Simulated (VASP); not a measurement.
## SnS2: energy against strain

SnS2 (1T layered, P-3m1, 25.944 Å³/atom and stress up to 0.13 GPa in the relaxed cell, c along z) under a strain ε along c (axis z), the other axes held. PBE in VASP (plane waves, PAW), 480 eV, 10×10×6 Γ-centred mesh, Gaussian smearing 0.05 eV; ions are relaxed, or left where forces stay under 0.02 eV/Å, within the symmetry of each cell. Against the start cell, which lies near the measured one, the relaxed cell differs by 14.3 % in volume and 11.1 % in c; the values below rest on it.

Here s stands for strain and y for E less E0.

```
strain (%)  E less E0 (meV/atom)
----------  --------------------
-3.00                          ?
-1.50                       0.68
-0.50                       0.20
0.00                        0.00
0.50                       -0.17
1.50                       -0.45
```

The 5 complete rows are fitted with a parabola, y against s. Least squares gives y = 0.002 - 0.3760·s + 0.0505·s². Residuals (row less fit): 0.000, -0.003, -0.002, 0.003, -0.002; standard error 0.004 (degrees of freedom: 2). Twice the quadratic coefficient over the volume, 2 × 0.0505 meV × 10⁴ × 0.1602 / 25.944 Å³, is the elastic constant C33 = 6.2 ± 0.2 GPa (± standard error of the fit, which holds the terms cut off). The relaxation stopped short of the energy minimum along c: the energy still falls at +3 % strain. This C33 is therefore the curvature of a cell still compressed along c, and the value at the PBE minimum is lower.

Task: Predict the withheld y at s = -3.00 from the fit, and compare with the calculation.

Result: y = 0.002 - 0.3760 × (-3.0) + 0.0505 × (-3.0)² = 1.585 meV/atom. The calculation gives 1.66 meV/atom, 0.075 meV/atom above the prediction (3.6 % of the range of y in the table). The row lies outside the fitted rows, so this is an extrapolation. The scatter of the fitted rows lies at the last printed digit.

A polynomial of degree 3 through the 10 other runs of the series gives 1.65 there, so most of the miss is curvature that the fit leaves out. For SnS2: without a dispersion term in the relaxation, distances and binding between the weakly bound layers, chains or molecules are unreliable, and so is what depends on them. Rows are the converged runs of the series near zero and its far end, less any whose ions stayed unrelaxed beside relaxed ones; series whose fitted rows scatter by over a few per cent of the range, as at a crossing or softening among them, aren't shown in this form. Most that stay on the fit to the last digits aren't either.
